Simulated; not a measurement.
**(MgTe)4/(CdSe)2 zinc blende (111) superlattice on CdSe (MgTe and CdSe held in this type, which need not be the stable form)**

A (111) superlattice of 4 double layers of MgTe and 2 of CdSe (both in the zinc blende type), in-plane lattice that of CdSe; the cell holds Mg4Te4Cd2Se2 (MgTe and CdSe held in this type, which need not be the stable form).

These are PBE (plane waves to 420 eV, PAW) values and carry that method's errors. No spin–orbit coupling; with elements this heavy it can move edges by tenths of an eV. Its k-point mesh 6×6×1, Fermi–Dirac width 0.01 eV.

| Quantity | Result |
|---|---|
| period | 22.71 Å |
| in-plane lattice vector | 4.381 Å |
| strain of bulk MgTe held on this lattice, in plane and along the normal | -4.82 %, then +3.81 % |
| PBE gap of the superlattice over the mesh and listed points off it | 0.80 eV |

```yaml
crystal:
  lattice:
    - [4.38128, 0.00000, 0.00000]
    - [-2.19064, 3.79430, 0.00000]
    - [0.00000, 0.00000, 22.71197]
  atoms:
    - { symbol: Mg, position: [0.00000, 0.00000, 0.99789] }
    - { symbol: Te, position: [0.00000, 0.00000, 0.12172] }
    - { symbol: Mg, position: [0.33333, 0.66667, 0.16993] }
    - { symbol: Te, position: [0.33333, 0.66667, 0.29350] }
    - { symbol: Mg, position: [0.66667, 0.33333, 0.34168] }
    - { symbol: Te, position: [0.66667, 0.33333, 0.46528] }
    - { symbol: Mg, position: [0.00000, 0.00000, 0.51344] }
    - { symbol: Te, position: [0.00000, 0.00000, 0.63707] }
    - { symbol: Cd, position: [0.33333, 0.66667, 0.68929] }
    - { symbol: Se, position: [0.33333, 0.66667, 0.80659] }
    - { symbol: Cd, position: [0.66667, 0.33333, 0.84639] }
    - { symbol: Se, position: [0.66667, 0.33333, 0.96454] }
```
